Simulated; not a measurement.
Consider Mg$_{2}$Si (space group Fm-3m, No. 225; a = 6.3379 Å).

Perturbation: a hydrostatic pressure of 22.5 GPa.

Levels (PAW): r2SCAN (500 eV, spin-orbit coupling left out); HSE06+SOC (420 eV, noncollinear with spin-orbit coupling).

The geometry is relaxed with r2SCAN.

| Property | Value |
|---|---|
| r2SCAN lowest conduction level above the VBM at special points | X 0.10 eV; U 1.02 eV; K 1.02 eV; Γ 3.25 eV |
| r2SCAN valence-band top at Γ | 0.00, 0.00, 0.00 eV |

**Question.** How does going to HSE06+SOC change the lowest conduction level above the VBM at special points and valence-band top at Γ?

**Answer.** The lowest conduction level above the VBM at special points becomes X 0.21 eV; U 1.17 eV; K 1.17 eV; Γ 3.57 eV (r2SCAN: X 0.10 eV; U 1.02 eV; K 1.02 eV; Γ 3.25 eV); the valence-band top at Γ (three highest Kramers pairs, from the VBM) changes from 0.00, 0.00, 0.00 eV to 0.00, 0.00, -0.04 eV. The threefold valence maximum splits by Δso ≈ 40 meV.

Single points use the geometry relaxed with r2SCAN. Their cutoffs differ, which shifts pressures a little. HSE06 gaps are upper bounds (no full band path). Differences between runs with and without spin-orbit coupling are approximate. The levels and masses belong to the bands next to the band gap. Load acts through the strain it causes; cell and atoms are relaxed under it. Stability against distortions was not tested. No other phases were tried under pressure.
